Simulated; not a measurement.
## AgBr, response to strain

The parent structure is AgBr in the rock salt structure (space group Fm-3m, No. 225; a = 5.785 Å). Axes: x, y, z lie along the cube axes.

Strains are applied to the cell and any free atomic positions relax; under biaxial strain the out-of-plane vector relaxes too.

Calculations: r2SCAN, PAW, 500 eV (without spin-orbit coupling).

Notes on the quantities. pressure: mean of the normal stresses, compression positive; energy relative to the base: free energy F.

```json
[
 {"case": "base", "smallest direct gap": "3.20 eV", "gap character": "indirect, L → Γ", "volume per atom": "24.20 Å³", "pressure": "0.00 GPa", "energy relative to the base": "0 meV/atom"},
 {"case": "biaxial strain −3.01 %, plane normal [001], relaxed out of plane", "smallest direct gap": "3.23 eV", "gap character": "indirect, N → Γ", "volume per atom": "23.55 Å³", "pressure": "1.73 GPa", "energy relative to the base": "+11 meV/atom"},
 {"case": "biaxial strain −0.36 %, plane normal [001], relaxed out of plane", "smallest direct gap": "3.20 eV", "gap character": "indirect, N → Γ", "volume per atom": "24.11 Å³", "pressure": "0.16 GPa", "energy relative to the base": "+0.1 meV/atom"},
 {"case": "biaxial strain −1.88 %, plane normal [110], relaxed out of plane", "smallest direct gap": "3.11 eV", "gap character": "indirect, S → Γ", "volume per atom": "23.91 Å³", "pressure": "0.58 GPa", "energy relative to the base": "+2.4 meV/atom"},
 {"case": "isotropic strain +1.50 %", "smallest direct gap": "3.05 eV", "gap character": "indirect, L → Γ", "volume per atom": "25.30 Å³", "pressure": "-1.81 GPa", "energy relative to the base": "+6.5 meV/atom"},
 {"case": "isotropic strain +2.89 %", "smallest direct gap": "2.91 eV", "gap character": "indirect, L → Γ", "volume per atom": "26.36 Å³", "pressure": "-3.10 GPa", "energy relative to the base": "+23 meV/atom"},
 {"case": "uniaxial strain ε_yy = +1.39 %", "smallest direct gap": "3.13 eV", "gap character": "indirect, N → Γ", "volume per atom": "24.53 Å³", "pressure": "-0.59 GPa", "energy relative to the base": "+0.9 meV/atom"},
 {"case": "tensor shear ε_xy = −0.71 %", "smallest direct gap": "3.17 eV", "gap character": "indirect, R → Γ", "volume per atom": "24.20 Å³", "pressure": "0.00 GPa", "energy relative to the base": "+0.1 meV/atom"},
 {"case": "tensor shear ε_xy = −0.92 %", "smallest direct gap": "3.16 eV", "gap character": "indirect, R → Γ", "volume per atom": "24.20 Å³", "pressure": "0.00 GPa", "energy relative to the base": "+0.2 meV/atom"},
 {"case": "tensor shear ε_xz = −1.00 %", "smallest direct gap": "3.15 eV", "gap character": "indirect, R → Γ", "volume per atom": "24.20 Å³", "pressure": "0.00 GPa", "energy relative to the base": "+0.2 meV/atom"}
]
```

Stability against distortions was not tested. k-point labels follow each cell's own Brillouin zone.
